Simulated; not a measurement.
The starting structures come from a database of crystals and need not be the phases stable at ambient conditions.

Crystal: GaS (R-3m, not sure to be the ambient phase, 4 atoms a cell, 21.6 Å³ an atom); planes in its conventional cell.

Method: PBEsol (plane waves, PAW).

No gap correction and no spin-orbit coupling; mid-gap values are interpolated between computed energies.

| plane | area of the cell (Å²) | mid-gap κ (1/Å) | largest κ in the gap (1/Å) |
|---|---|---|---|
| (001) | 11.2 | 0.12 | 0.12 |
| (101) | 27.9 | ? | ? |

Problem. The slowest decay depends on the direction. Supply the withheld values.

Solution. 
- (101), mid-gap κ (1/Å): 0.15
- (101), largest κ in the gap (1/Å): 0.17
